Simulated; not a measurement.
**Response to strain in RbCaH3**

The parent structure is RbCaH$_{3}$ in the cubic perovskite structure (space group Pm-3m, No. 221; a = 4.472 Å). Axes: x, y, z lie along the cube axes.

Strains are applied to the cell and any free atomic positions relax; under biaxial strain the out-of-plane vector relaxes too.

Calculations: PBEsol, no SOC.

Notes on the quantities. pressure: mean of the normal stresses, compression positive.

| variant | gap character | pressure | shortest interatomic distance | space group |
|---|---|---|---|---|
| base | direct at M | -0.01 GPa | 2.236 Å | Pm-3m (No. 221) |
| biaxial strain +0.88 %, plane normal [001], relaxed out of plane | direct at R | -0.36 GPa | 2.228 Å | P4/mmm (No. 123) |
| biaxial strain +4.69 %, plane normal [110], relaxed out of plane | direct at Y | -1.54 GPa | 2.265 Å | Cmmm (No. 65) |
| isotropic strain −0.81 % | direct at M | 0.65 GPa | 2.218 Å | Pm-3m (No. 221) |
| uniaxial strain ε_xx = +2.11 % | direct at M | -0.51 GPa | 2.236 Å | P4/mmm (No. 123) |

Stability against distortions was not tested. Many cubic perovskites are stable only at high temperature; tilts and polar distortions were not tested. Labels are those of the standard path for the cell's own space group.
